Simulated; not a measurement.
For CaO (model structure, Fm-3m, No. 225, 2 atoms in the cell), PBEsol (PAW) gives:

| Quantity | Value |
|---|---|
| lattice parameter a | 4.767 Å |
| cohesive energy | 5.79 eV/atom |
| band gap | 3.54 eV |

Q: What does PBE-D3(BJ) (plane waves, PAW) give for the same quantities?

A: 
- lattice constant a: 4.783 Å (increases by 0.3 %)
- cohesive energy: 5.73 eV/atom (drops by 0.06 eV/atom)
- band gap: 3.65 eV (rises by 0.11 eV)

Changes are worked out from the printed values.

Unless a cell is named, each level is at its own relaxed cell (PBEsol 13.54, PBE-D3(BJ) 13.68 Å³/atom).

Density-functional gaps are differences of (generalised) Kohn–Sham levels.

The program's density-functional and Hartree–Fock values are scalar-relativistic unless marked +SOC, with PAW data made under PBE.

A model structure was made by putting elements into a prototype or built by hand; here it ended with the formula and space group of a phase in our tables.
